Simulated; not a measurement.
## A computed series for MoS2: response to strain

Start from MoS2 in the 3R-MoS2 type structure (space group R3m, No. 160; layered, stacked along the Cartesian z axis).

```
MoS2
1.0
    1.57655     0.91022     5.99710
   -1.57655     0.91022     5.99710
    0.00000    -1.82045     5.99710
Mo S
1 2
Cartesian
  0.00000   0.00000   0.00031
  0.00000   0.00000  13.55729
  0.00000   0.00000  10.43019
```

Cartesian axes are those of the cell as printed.

Strains are applied to the cell and any free atomic positions relax; under biaxial strain the out-of-plane vector relaxes too.

Method: PBE-D3(BJ) (PAW, no SOC).

Candidates:
(a) uniaxial strain ε_xx = −5.94 %
(b) biaxial strain +4.24 %, plane normal [001], relaxed out of plane
(c) uniaxial strain ε_xx = +0.25 %

Notes on the quantities. energy relative to the base: free energy F.

**Question.** Order them by energy relative to the base, highest first.

**Answer.** (a) uniaxial strain ε_xx = −5.94 % (+52 meV/atom), (b) biaxial strain +4.24 %, plane normal [001], relaxed out of plane (+50 meV/atom), (c) uniaxial strain ε_xx = +0.25 % (+0.1 meV/atom)

Stability against distortions was not tested.
